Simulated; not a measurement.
Starting geometry of a relaxation of a model of amorphous Si30N42Ca3, as a machine-learned potential (CHGNet) left it. It is a model cell: composition and starting density were chosen by hand, and all elements were melted together.

```
CaN14Si10
1.0
    9.50114     0.00000     0.00000
    0.00000     9.50114     0.00000
    0.00000     0.00000     9.50114
Si N Ca
30 42 3
Cartesian
  6.83749   2.90734   0.49822
  0.65355   8.16088   4.16705
  4.50373   7.72564   1.36038
  4.77768   2.69428   2.80375
  2.36035   6.10185   0.29584
  5.97317   5.66094   9.25012
  5.87760   5.93784   6.23500
  3.36794   6.97978   4.32981
  1.02105   5.69459   2.63654
  9.19105   8.56171   7.02575
  8.61767   5.59279   4.89005
  9.27158   3.05593   9.23295
  1.90006   3.09123   1.72796
  3.78095   6.79155   7.32851
  9.02469   6.21371   9.34809
  0.71440   1.78774   6.53257
  7.40718   1.18561   7.49454
  7.33604   8.47245   0.13700
  8.16715   0.76113   4.70176
  5.28217   0.97139   5.23408
  4.33836   5.66896   2.55047
  2.62372   9.02806   6.19958
  8.69763   3.36984   2.84003
  0.03331   0.77140   2.08625
  6.22800   3.86664   4.53364
  2.52083   3.71299   8.35466
  0.62718   5.58763   7.32758
  6.58948   0.45395   2.20967
  5.33113   3.17474   7.38827
  2.35930   1.16427   3.97693
  7.42945   6.69350   0.23631
  1.09234   2.74163   7.98101
  0.83239   3.97857   2.80004
  5.40066   6.40210   7.83282
  8.62525   1.67405   3.27235
  1.26640   9.45470   3.07042
  3.10183   2.20883   2.68765
  2.97931   7.68539   0.64522
  8.17616   3.64874   1.23261
  2.60419   4.19224   0.54458
  4.89732   6.03676   0.99857
  3.66915   3.14959   7.33611
  1.51291   2.09280   5.08811
  2.07944   7.81822   5.04914
  7.84162   2.09662   8.85203
  0.06650   7.12253   7.88227
  7.84800   4.22183   4.05136
  3.62681   0.43458   5.03638
  5.90529   3.92979   8.95625
  7.75957   9.04581   8.00467
  9.24619   4.72067   8.56755
  1.13539   0.13172   7.05476
  5.81171   1.47304   6.87763
  0.49266   5.12784   5.75984
  4.59326   7.37908   3.13659
  7.22341   6.46014   5.38547
  2.69068   5.75974   3.22226
  5.33802   2.40878   4.37732
  8.90950   8.73798   5.21898
  0.83455   1.88233   0.97358
  5.89761   1.97135   1.66758
  8.45426   1.65283   6.18294
  8.14731   9.32275   1.50401
  5.81503   8.80536   1.05064
  2.41058   5.65865   7.97160
  5.17607   4.36977   3.16518
  0.78385   6.29858   1.03466
  6.54007   0.16304   4.05935
  6.02497   4.22088   6.18621
  3.46286   8.41279   7.48199
  9.43128   6.65469   3.58223
  4.17996   6.27491   5.68082
  2.38618   0.17833   9.12827
  7.08093   7.37659   3.29640
  2.61819   4.07375   5.24279
```

Level of theory: PBE, scalar-relativistic without spin-orbit coupling (plane waves to 420 eV, PAW). Sampling: the zone centre alone; Fermi-Dirac width 0.02 eV; no spin polarisation. The cell may change its volume and shape.

Cut-offs for bonds: Si-Si 2.60 Å, Si-N 2.38 Å, Si-Ca 3.16 Å, N-N 1.70 Å, N-Ca 2.96 Å, Ca-Ca 3.87 Å. Two cations that share two anions don't count as bonded, nor two that share one unless they lie closer than Si-Si 2.38 Å, Si-Ca 3.07 Å, Ca-Ca 3.77 Å.

What does the relaxation do?

The energy falls by 22 meV/atom in 17 steps, and the largest force component goes from 0.75 to 0.012 eV/Å. The calculation finished and met its thresholds. The volume changes by +1.3 %, to 869.1 Å³ (the energy change holds a step of up to some meV/atom where a fresh plane-wave basis is taken at the new cell). The cell also changes shape and is no longer cubic: its vectors end at (9.51, -0.31, -0.01), (-0.31, 9.75, -0.01) and (-0.01, -0.01, 9.38) Å. Stress components of up to 0.02 GPa stay. Mean coordination at one set of cut-offs (metal atoms count anions alone where O, N, F or Cl are present): Si 4.03 to 4.07, N 3.24 to 3.26, Ca 5.00 to 5.00.

How do the atoms move (Å, apart from the cell's own change and a common shift)?


| atom | dx | dy | dz |
|---|---|---|---|
| Ca75 | -0.19 | 0.07 | -0.17 |
| Ca73 | 0.22 | -0.14 | 0.02 |
| N38 | 0.15 | -0.15 | -0.10 |
| N42 | -0.03 | -0.15 | 0.15 |
| Si28 | 0.12 | 0.12 | 0.04 |
| N41 | 0.14 | -0.02 | 0.08 |
| N32 | -0.10 | 0.11 | -0.06 |
| N69 | -0.15 | 0.02 | 0.00 |
| Si3 | 0.11 | -0.08 | -0.02 |
| Ca74 | 0.00 | 0.11 | 0.07 |
| N62 | 0.06 | -0.10 | 0.04 |
| N66 | -0.10 | -0.01 | 0.06 |
| Si12 | -0.05 | 0.09 | -0.04 |
| N40 | -0.08 | 0.06 | 0.03 |
| N68 | -0.01 | 0.01 | 0.10 |
| N51 | -0.07 | 0.05 | -0.02 |
| N58 | 0.07 | -0.05 | -0.04 |
| N35 | -0.07 | -0.04 | -0.04 |
| N55 | 0.08 | -0.04 | 0.01 |
| N70 | 0.06 | -0.02 | -0.06 |
| N56 | -0.01 | -0.08 | -0.03 |
| N52 | 0.08 | 0.01 | 0.02 |
| Si5 | -0.03 | -0.06 | -0.03 |
| N37 | -0.04 | 0.06 | 0.01 |
| Si16 | 0.05 | -0.04 | 0.03 |
| N60 | -0.01 | 0.07 | -0.01 |
| Si19 | 0.03 | -0.05 | 0.03 |
| Si13 | -0.04 | 0.04 | 0.04 |
| Si7 | -0.06 | -0.03 | -0.02 |
| N33 | 0.00 | 0.01 | 0.07 |
| N34 | -0.03 | -0.05 | 0.02 |
| N59 | 0.05 | 0.01 | -0.05 |
| Si2 | -0.01 | -0.01 | -0.06 |
| N45 | -0.06 | 0.02 | 0.01 |
| N36 | -0.03 | 0.04 | -0.04 |
| N57 | -0.02 | 0.05 | -0.03 |
| N54 | -0.02 | 0.04 | -0.04 |
| N71 | -0.03 | -0.03 | -0.04 |
| N72 | -0.01 | 0.05 | -0.02 |
| Si8 | 0.01 | 0.06 | -0.01 |
| Si24 | 0.03 | 0.04 | -0.02 |
| N64 | 0.04 | 0.03 | 0.01 |
| N47 | -0.01 | -0.05 | 0.02 |
| Si21 | 0.01 | -0.02 | 0.05 |
| Si23 | -0.01 | -0.03 | 0.04 |
| N49 | 0.04 | 0.02 | 0.02 |
| N44 | -0.02 | 0.00 | -0.05 |
| N48 | -0.03 | 0.04 | -0.01 |
| N31 | 0.03 | 0.04 | 0.01 |
| Si29 | -0.04 | -0.02 | 0.02 |
| N65 | -0.02 | -0.04 | -0.02 |
| N39 | 0.04 | 0.00 | 0.02 |
| N46 | 0.03 | 0.01 | -0.03 |
| N50 | 0.04 | 0.02 | 0.01 |
| Si26 | -0.03 | 0.03 | -0.01 |
| Si25 | -0.04 | 0.01 | 0.01 |
| Si27 | 0.00 | 0.03 | -0.03 |
| N43 | -0.02 | -0.03 | -0.02 |
| Si11 | -0.03 | -0.03 | -0.01 |
| Si6 | 0.03 | -0.02 | 0.01 |
| N63 | 0.04 | 0.01 | 0.02 |
| N53 | 0.01 | 0.02 | 0.03 |
| Si17 | -0.01 | -0.03 | 0.02 |
| Si9 | -0.03 | -0.01 | 0.01 |
| Si1 | -0.01 | 0.03 | 0.00 |
| Si18 | 0.01 | -0.02 | 0.02 |
| Si22 | 0.00 | -0.03 | -0.01 |
| Si15 | -0.02 | 0.02 | 0.00 |
| Si10 | 0.01 | 0.00 | 0.02 |
| N61 | -0.02 | 0.01 | 0.00 |
| Si30 | 0.00 | 0.02 | 0.01 |
| N67 | 0.01 | -0.02 | -0.01 |
| Si14 | 0.01 | 0.01 | 0.01 |
| Si4 | -0.01 | 0.00 | -0.01 |
| Si20 | 0.00 | 0.02 | 0.00 |
